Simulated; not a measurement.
The reference is NiMoP (space group P-62m, No. 189; non-magnetic).

```
NiMoP
1.0
    5.79417     0.00000     0.00000
   -2.89709     5.01790     0.00000
    0.00000     0.00000     3.70808
Ni Mo P
3 3 3
Direct
  0.74966   0.74966   0.00000
  0.00000   0.25034   0.00000
  0.25034   0.00000   0.00000
  0.00000   0.58530   0.50000
  0.58530   0.00000   0.50000
  0.41470   0.41470   0.50000
  0.00000   0.00000   0.50000
  0.66667   0.33333   0.00000
  0.33333   0.66667   0.00000
```

Cartesian axes are those of the cell as printed.

Calculations: DFT with PBEsol, PAW potentials and a 420 eV plane-wave cutoff, no spin-orbit coupling.

Strains are applied to the cell and any free atomic positions relax; under biaxial strain the out-of-plane vector relaxes too.

One change was made to it. Results:

```json
[
 {"quantity": "pressure (mean of the normal stresses, compression positive)", "base": "0.0 GPa", "after": "-0.7 GPa"},
 {"quantity": "volume per atom", "base": "11.98 Å³", "after": "12.01 Å³"}
]
```

### Question
Which of these changes matches the shifts?
(A) uniaxial strain ε_yy = +3.63 %
(B) biaxial strain +1.29 %, plane normal [001], relaxed out of plane
(C) biaxial strain +0.30 %, plane normal [001], relaxed out of plane
(D) isotropic strain −3.34 %

### Answer
C, biaxial strain +0.30 %, plane normal [001], relaxed out of plane. For comparison, the pressure in the other runs: biaxial strain +1.29 %, plane normal [001], relaxed out of plane gives -2.9 GPa; isotropic strain −3.34 % gives 34.3 GPa; uniaxial strain ε_yy = +3.63 % gives -8.6 GPa.

Without a gap, meshes like the base's 9×9×13 leave anisotropic stresses uncertain by several tenths of a GPa, and small strain energies with them. Stability against distortions was not tested. Starting moments died away, wholly or in part, for the base; another magnetic solution may exist. The final runs are not spin-polarised. An odd electron count without spin: NiMoP.
